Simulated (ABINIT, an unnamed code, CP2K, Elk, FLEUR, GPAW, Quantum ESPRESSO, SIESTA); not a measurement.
# AlN (P6_3mc, 4 atoms in the cell) computed with different codes at matched settings

Self-consistent single point, at a second geometry (lattice scaled by 0.98). First geometry:

```
CELL_PARAMETERS angstrom
      3.09324     0.00000     0.00000
     -1.54662     2.67882     0.00000
      0.00000     0.00000     4.96027
ATOMIC_POSITIONS crystal
  Al 0.66667 0.33333 0.49929
  Al 0.33333 0.66667 0.99929
  N  0.66667 0.33333 0.88071
  N  0.33333 0.66667 0.38071
```

Shared settings, as the unnamed code writes them: kpoints.mp_grid.grid = 6 6 4; scf.occupations.method = fermi_dirac; scf.occupations.width = 0.02 eV. Potentials and cutoffs stand in the table.

```json
[
 {"code": "FLEUR", "model": "PBE, all-electron FLAPW (FLEUR), scalar-relativistic valence", "ΔF from the first geometry (meV/atom)": "58.4", "pressure (GPa)": "–", "largest force (eV/Å)": "0.044", "gap on the mesh (eV)": "4.916", "cutoff": "Kmax 4.6 1/bohr"},
 {"code": "CP2K", "model": "PBE, GPW, DZVP-MOLOPT-SR-GTH basis, GTH-PBE potentials (GTH_POTENTIALS)", "ΔF from the first geometry (meV/atom)": "51.1", "pressure (GPa)": "21.15", "largest force (eV/Å)": "–", "gap on the mesh (eV)": "5.051", "cutoff": "grid 400 Ry"},
 {"code": "GPAW", "model": "PBE, GPAW PAW datasets PBE (gpaw-data 1.0.1)", "ΔF from the first geometry (meV/atom)": "62.0", "pressure (GPa)": "–", "largest force (eV/Å)": "0.043", "gap on the mesh (eV)": "4.918", "cutoff": "900 eV"},
 {"code": "Elk", "model": "PBE, all-electron FP-LAPW, Elk's shipped species files, default APW+lo basis", "ΔF from the first geometry (meV/atom)": "57.6", "pressure (GPa)": "–", "largest force (eV/Å)": "–", "gap on the mesh (eV)": "4.863", "cutoff": "rgkmax 7"},
 {"code": "ABINIT", "model": "PBE, norm-conserving pseudopotentials (PseudoDojo nc-sr-05 PBE standard)", "ΔF from the first geometry (meV/atom)": "53.2", "pressure (GPa)": "21.95", "largest force (eV/Å)": "0.042", "gap on the mesh (eV)": "4.902", "cutoff": "42 Ha"},
 {"code": "unnamed code", "model": "PBE, default PAW files", "ΔF from the first geometry (meV/atom)": "54.7", "pressure (GPa)": "21.85", "largest force (eV/Å)": "0.044", "gap on the mesh (eV)": "4.892", "cutoff": "default"},
 {"code": "Quantum ESPRESSO", "model": "PBE, SSSP 1.1.2 efficiency (PBE) pseudopotentials", "ΔF from the first geometry (meV/atom)": "56.4", "pressure (GPa)": "22.95", "largest force (eV/Å)": "0.043", "gap on the mesh (eV)": "4.915", "cutoff": "45 Ry"},
 {"code": "SIESTA", "model": "GGA PBE, numerical atomic orbitals DZP, PseudoDojo PBE standard norm-conserving potentials (rewritten from UPF to PSML)", "ΔF from the first geometry (meV/atom)": "62.8", "pressure (GPa)": "24.63", "largest force (eV/Å)": "0.040", "gap on the mesh (eV)": "4.998", "cutoff": "grid 300 Ry"}
]
```

For the unnamed code (by 0.5 GPa) the energy change implies a higher mean pressure, against the two pressures, than for the other programs: a sign of finite-basis (Pulay) stress.

A dash marks a value that a program does not give, or that is left out as unsure.

Gaps are read on the mesh.

The spread over the programs that give each value: ΔF from the first geometry within 11.7 meV/atom; pressure within 3.48 GPa; largest force within 0.004 eV/Å; gap on the mesh within 0.188 eV.

CP2K and SIESTA use small atom-centred bases, whose incompleteness enters pressures, forces and empty levels differently from a plane-wave cutoff. FLEUR and Elk treat all electrons, but the usual bases taken here (sphere radii, linearisation, local orbitals, empty states) were not tested for convergence, so the values are no reference for the others. The unnamed code's pressure is given at a fixed set of plane waves, as the other plane-wave codes print theirs; with its correction for the finite basis it is 22.38 GPa (the shift of 0.52 GPa shows how far the cutoff is from converged). The pressure of GPAW is left out: its cutoff lies under the one at which its stress was checked. In the pressure, SIESTA (by 2.67) lies more than 1 GPa from the median of the plane-wave programs. In the gap, CP2K (by 0.143) lies more than 0.12 eV from the median of the plane-wave programs.

The starting cell comes from a database of computed structures (which also holds hypothetical and non-ambient phases and stackings), without a prior relaxation at this level. Its lattice was rescaled by a random factor within 2.5 % of one. For this run, on top of that: lattice scaled by 0.98.

Keys are those of the unnamed code.
